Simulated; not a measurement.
Resistivity of Pb (Fm-3m) against temperature

Phonon-limited resistivity of Pb (Fm-3m), the mean of three axes that agree within 2 %; conventional cell a = b = c = 4.9421 Å, α = β = γ = 90.00°, held at all temperatures. Level of theory: PBEsol, DFPT electron-phonon coupling, linearised Boltzmann equation (plane waves, PAW, scalar-relativistic). Geometry: relaxed with this functional, without spin-orbit coupling. The complete rows start at 200 K or above; rows over 80 μΩ·cm, or moving by over 2.5 % with the electron mesh, are left out.

Here T stands for T and ρ for ρ.

```
T (K)  ρ (μΩ·cm)
-----  ---------
100            ?
200          7.6
250          9.6
273         10.5
300         11.5
350         13.4
400         15.4
```

The 6 complete rows are fitted with a straight line, ρ against T. With u = T - 296, the rows have u = -96.00, -46.00, -23.00, 4.00, 54.00, 104.00. Means: u -0.50000, ρ 11.33. About the means, the sum of products is 992.50 and the sum of squares of u is 25608; the slope is their ratio. Least squares gives ρ = 11.35 + 0.03876·u. Residuals (row less fit): -0.03, 0.03, 0.04, -0.01, -0.04, 0.02; standard error 0.04 (degrees of freedom: 4). At 300 K the line gives a temperature coefficient (1/ρ)·dρ/dT of about 3.4 × 10⁻³ per K; a resistivity strictly proportional to T would have 3.3 × 10⁻³.

Estimate the missing ρ (T = 100); what did the run itself give?

u = -196.00, so ρ = 11.35 + 0.03876 × (-196.00) = 3.75 μΩ·cm. The calculation gives 3.7 μΩ·cm, 0.05 μΩ·cm below the prediction (0.4 % of the range of ρ in the table). The row lies outside the fitted rows, so this is an extrapolation. From the scatter of the fitted rows alone, a prediction at this place has a standard error of 0.06 μΩ·cm, so the miss is 0.8 times that.

 The miss is within what the mesh moves. Residuals can be curvature or mesh error rather than random scatter, so the standard error can understate the doubt. Series whose upper rows bend far from a line aren't tabulated. The self-energy correction of the phonons moved the coupling by about 3 %. A metal at this level (no band gap). Only scattering by harmonic phonons is included (no impurities, grain boundaries, electron-electron scattering or thermal expansion). Spin-orbit coupling is left out, which matters with elements this heavy. The run warned that the eigensolver left some states short of its tolerance. Halving the electron mesh (28x28x28) moves the resistivity by up to 2 %. Smearing 0.20 eV; phonons on a 5x5x5 q mesh, which this run doesn't test and which matters most at low temperature.
